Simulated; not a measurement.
AlP under load (space group Imm2), PBEsol with spin-orbit coupling, rigid bands run with an electronic-structure code. Condition of this run: uniaxial stress along [110] of -1 GPa (compression positive) (the target of the relaxation). Band gap 1.38 eV, N_c = 7.44e18 cm⁻³ and N_v = 3.33e19 cm⁻³ at 300 K, conductivity masses along y (a = (0.01, 2.75, 2.72) Å; b = (2.75, 0.01, 2.72) Å; c = (2.76, 2.76, 0.00) Å) of 0.286 mₑ (electrons) and 0.669 mₑ (holes). Take k_BT = 0.02585 eV.

Problem. A film of it is 2 nm thick, with its normal along the direction named. Estimate the confinement energies in an infinite well.

Solution. ħ²π²/(2m t²) = 0.376 eV·nm²/(m/mₑ × t²) gives 329 meV for electrons and 141 meV for holes, so the gap would widen to about 1.85 eV. Finite barriers and nonparabolic bands lower this, and with several valleys or bands the heaviest mass along the normal sets the lowest level, not this average.

Problem. Find the intrinsic carrier density and the intrinsic Fermi level.

Solution. n_i = √(N_c N_v) exp(−E_g/2k_BT) = 1.57e19 × exp(−26.69) = 4.0e7 cm⁻³. The level lies (k_BT/2) ln(N_v/N_c) = 19 meV from mid-gap (positive towards the conduction band). Each 0.1 eV added to the gap lowers n_i by a factor of 6.9.

Problem. What thermal injection velocity √(2k_BT/πm) limits a ballistic channel along the direction named?

Solution. 1.01e7 cm/s for electrons and 6.58e6 cm/s for holes, a ratio of √(m_h/m_e) = 1.53, for dilute carriers.

Rigid bands with the computed gap; masses take one relaxation time for all states.
